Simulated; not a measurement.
Band offset of BeTe/ZnSe (001) on ZnSe by the potential line-up, from a (001) superlattice of 6 double layers of BeTe and 6 of ZnSe (both in the zinc blende type), in-plane lattice that of ZnSe; the last plane of ZnSe is replaced by that of BeTe, so both interfaces are alike; the cell holds Be6Te7Zn6Se5. Offsets are the edge of ZnSe less that of BeTe.

Levels used, each named beside its values: PBE (plane waves to 420 eV, PAW); HSE06 (plane waves to 420 eV, PAW). Geometries and values that name no level are of the first. Scalar-relativistic, without spin–orbit coupling; with elements this heavy it can move edges by tenths of an eV. Its k-point mesh 6×6×1, Fermi–Dirac width 0.01 eV. HSE06 ran on meshes of its own (5×5×4); its edges and gaps are taken over the mesh and over extra points off it, mostly where PBE has its edges.

| quantity (eV) | BeTe | ZnSe |
|---|---|---|
| valence edge over the bulk's mean potential (HSE06) | 0.453 | 0.737 |
| conduction edge over the same (HSE06) | 3.021 | 2.991 |

In the superlattice the mean electrostatic potential energy in ZnSe lies -1.039 eV against that in BeTe (PBE).

**Question.** Work out the offsets and the type of alignment.

**Answer.** Valence: 0.737 − (0.453) + (-1.039) = -0.75 eV. Conduction: 2.991 − (3.021) + (-1.039) = -1.07 eV. The junction is type II (staggered).
